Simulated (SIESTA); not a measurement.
## Several settings converged on PtSe2 (P3m1, 3 atoms in the cell)

```
CELL_PARAMETERS angstrom
      1.85940    -3.22058     0.00000
      1.85940     3.22058     0.00000
      0.00000     0.00000     5.06476
ATOMIC_POSITIONS crystal
  Pt 0.00000 0.00000 0.00987
  Se 0.33333 0.66667 0.25500
  Se 0.66667 0.33333 0.74500
```

Base method: GGA PBE, numerical atomic orbitals DZP, PseudoDojo PBE standard norm-conserving potentials (rewritten from UPF to PSML) run with SIESTA 5.4.2.

Base settings: XC.functional = GGA; XC.authors = PBE; potentials = PseudoDojo PBE standard; PAO.BasisSize = DZP; PAO.EnergyShift = 0.01 Ry; MeshCutoff = 300 Ry; kgrid.MonkhorstPack = 4 4 2; OccupationFunction = FD; ElectronicTemperature = 116.05 K; MaxSCFIterations = 150.

Core times come from one kind of shared machine, to one figure; runs under 30 s give none.

**The k-point mesh at a smearing width of 0.02 eV**

In this ladder: ElectronicTemperature = 232.09 K.

Only quantities that move along the ladder and can be compared are tabulated.

| kgrid.MonkhorstPack | free energy less the last step's (meV/atom) | pressure (GPa) | largest difference of a force vector from the last step's (eV/Å) | core time / last (rough) |
|---|---|---|---|---|
| 4 4 3 | -17.99 | 10.58 | 0.103 | – |
| 5 5 4 | -1.69 | 10.86 | 0.093 | – |
| 6 6 4 | -0.74 | 10.88 | 0.066 | – |
| 8 8 5 | -0.26 | 10.88 | 0.056 | 0.1 |
| 9 9 6 | 0.08 | 10.92 | 0.008 | 0.09 |
| 11 11 7 | -0.20 | 10.91 | 0.005 | 0.2 |
| 14 14 9 | 0.00 | 10.90 | 0.006 | 0.2 |
| 20 20 13 | 0.08 | 10.91 | 0.001 | 0.7 |
| 24 24 16 | 0.00 | 10.91 | 0.000 | 1 |

Coarsest kgrid.MonkhorstPack that holds the forces within 0.01 eV/Å of the last step, with all finer ones: 9 9 6, at about 0.09 of the last step's time; the step before is off by 0.056 eV/Å.

Coarsest kgrid.MonkhorstPack that holds the free energy within 0.5 meV/atom of the last step, with all finer ones: 8 8 5, at about 0.1 of the last step's time; the step before is off by 0.74 meV/atom.

Coarsest kgrid.MonkhorstPack that holds the pressure within 0.1 GPa of the last step, with all finer ones: 5 5 4; the step before is off by 0.33 GPa.

**The k-point mesh at a smearing width of 0.3 eV**

In this ladder: ElectronicTemperature = 3481.36 K.

Only quantities that move along the ladder and can be compared are tabulated.

| kgrid.MonkhorstPack | free energy less the last step's (meV/atom) | pressure (GPa) | largest difference of a force vector from the last step's (eV/Å) | core time / last (rough) |
|---|---|---|---|---|
| 4 4 3 | -11.97 | 11.05 | 0.025 | – |
| 5 5 4 | -1.13 | 11.22 | 0.009 | – |
| 6 6 4 | 0.14 | 11.30 | 0.006 | – |
| 8 8 5 | -0.02 | 11.29 | 0.003 | 0.1 |
| 9 9 6 | 0.11 | 11.30 | 0.000 | – |
| 11 11 7 | -0.01 | 11.30 | 0.000 | 0.1 |
| 14 14 9 | 0.00 | 11.30 | 0.000 | 0.3 |
| 20 20 13 | 0.00 | 11.30 | 0.000 | 0.7 |
| 24 24 16 | 0.00 | 11.30 | 0.000 | 1 |

Coarsest kgrid.MonkhorstPack that holds the forces within 0.02 eV/Å of the last step, with all finer ones: 5 5 4; the step before is off by 0.025 eV/Å.

Coarsest kgrid.MonkhorstPack that holds the pressure within 0.1 GPa of the last step, with all finer ones: 5 5 4; the step before is off by 0.25 GPa.

Coarsest kgrid.MonkhorstPack that holds the free energy within 0.5 meV/atom of the last step, with all finer ones: 6 6 4; the step before is off by 1.1 meV/atom.

**The width of Gaussian smearing**

In this ladder: kgrid.MonkhorstPack = 7 7 4; OccupationFunction = MP; OccupationMPOrder = 0.

Narrow widths need finer meshes than wide ones, so the last steps can hold mesh noise.

Only quantities that move along the ladder and can be compared are tabulated; pressure and forces are left out, as mesh noise rules them at narrow widths.

| ElectronicTemperature | free energy less the last step's (meV/atom) |
|---|---|
| 11604.5 K | -73.66 |
| 5802.26 K | -16.42 |
| 3481.36 K | -6.05 |
| 2320.9 K | -2.68 |
| 1160.45 K | -0.59 |
| 580.23 K | 0.00 |

Widest ElectronicTemperature that holds the free energy within 5 meV/atom of the last step, with all finer ones: 2320.9 K; the step before is off by 6.1 meV/atom.

On the base run: the starting cell has typed, rounded lattice constants, without a prior relaxation at this level. Its lattice was rescaled by up to half a per cent. One atom was moved a little off its site on purpose. Spin polarisation is off. Values carry the incompleteness of an atom-centred basis. In the base run, with a pressure of about 11 GPa the cell is away from its equilibrium volume at this level. In the base run, forces exceed 1 eV/Å. Without a gap this mesh is coarse (it stands for a supercell whose shortest vector is 10 Å).

Left out of this page: 2 runs of the series outside the window shown, repeating another row's setting, or not comparable.
